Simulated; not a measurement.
Starting geometry of a relaxation of a model of amorphous Ti$_{20}$O$_{41}$Mg, as a machine-learned potential (CHGNet) left it. It is a model cell: composition and starting density were chosen by hand, and all elements were melted together.

```
MgTi20O41
1.0
    9.12159     0.00000     0.00000
    0.00000     9.12159     0.00000
    0.00000     0.00000     9.12159
Ti O Mg
20 41 1
Cartesian
  1.60526   2.85652   8.12244
  5.23724   3.05249   0.27643
  5.31517   1.74607   5.92331
  6.89737   0.63421   2.73150
  0.51734   9.02219   7.09765
  4.20479   7.80293   2.02856
  1.94293   3.76893   4.64409
  5.76382   6.46033   9.12018
  3.74164   7.69607   5.67143
  8.17698   2.88851   1.06919
  7.13584   6.85437   6.03483
  1.52057   6.23681   7.14849
  2.81998   4.68281   0.94345
  8.23725   2.25945   4.84121
  3.88642   1.77287   3.04481
  7.63080   4.25622   7.34176
  1.26466   1.05174   2.01745
  7.43244   5.98160   2.60804
  1.80950   6.46234   3.20740
  9.06363   7.79935   1.01180
  8.80361   3.01725   8.16824
  6.82249   3.98048   9.04778
  1.07525   8.38759   2.55350
  6.61384   1.10668   4.65813
  4.15448   0.27754   6.32362
  9.00553   0.48325   0.65813
  8.78057   5.57192   6.76235
  0.19994   6.17557   2.24741
  0.18541   3.71827   4.54087
  6.90910   3.18415   6.02714
  6.30033   5.81445   7.38211
  7.51128   6.69870   0.51267
  3.29060   7.59385   3.78214
  7.54915   6.10252   4.38064
  1.85198   1.01750   7.97162
  1.66816   4.96538   8.64514
  4.81999   8.06339   0.11412
  2.08493   1.98009   3.54466
  7.59640   4.17959   2.25296
  2.42289   4.62484   2.81544
  0.14654   1.29267   5.86058
  3.04202   0.66228   1.48618
  1.86663   5.68527   4.97534
  3.24895   3.00363   9.11118
  4.57113   4.99438   0.24927
  4.61287   3.07089   2.09443
  6.61953   1.72808   1.13662
  7.55150   8.16347   2.50678
  2.82977   6.64218   1.47026
  5.01515   0.25419   2.92106
  5.20074   1.97291   7.85621
  0.96482   2.82663   1.13138
  8.49888   1.70466   2.96114
  0.86566   7.49426   8.47386
  2.12362   3.40241   6.45615
  4.22352   2.62070   4.80834
  3.34430   6.50721   7.05923
  1.55903   8.01204   6.07018
  5.46368   7.31642   5.41086
  7.90199   8.31344   6.78652
  5.52240   6.53173   2.13803
  3.77121   0.54532   8.42282
```

Computed with PBE, scalar-relativistic without spin-orbit coupling (plane waves to 420 eV, PAW). Sampling: the zone centre alone; Fermi-Dirac width 0.02 eV; no spin polarisation. The cell may change its shape at fixed volume.

Neighbours within Ti-Ti 3.12 Å, Ti-O 2.48 Å, Ti-Mg 3.16 Å, O-O 1.58 Å, O-Mg 2.48 Å, Mg-Mg 3.19 Å count as bonded. Two cations that share two anions don't count as bonded, nor two that share one unless they lie closer than Ti-Ti 3.04 Å, Ti-Mg 3.07 Å, Mg-Mg 3.10 Å.

What does the relaxation do?

The energy falls by 14 meV/atom in 23 steps, and the largest force component goes from 0.36 to 0.012 eV/Å. The run converged. Stress components of up to 2.6 GPa stay. Mean coordination at one set of cut-offs (metal atoms count anions alone where O, N, F or Cl are present): Ti 5.45 to 5.45, O 2.78 to 2.78, Mg 5.00 to 5.00.

Which 12 atoms move most, and how (Å, apart from the cell's own change and a common shift)?


| atom | dx | dy | dz |
|---|---|---|---|
| O26 | -0.28 | -0.11 | -0.54 |
| O43 | -0.33 | 0.14 | -0.13 |
| Ti7 | -0.28 | 0.16 | -0.09 |
| O57 | -0.03 | -0.19 | -0.21 |
| O56 | 0.16 | -0.19 | 0.08 |
| O52 | -0.06 | -0.25 | -0.02 |
| Ti17 | 0.11 | 0.10 | 0.19 |
| Ti5 | -0.05 | 0.06 | 0.23 |
| O23 | -0.06 | 0.06 | -0.22 |
| Ti3 | 0.07 | -0.17 | 0.14 |
| O55 | -0.06 | 0.20 | -0.08 |
| Ti19 | -0.06 | 0.15 | -0.15 |
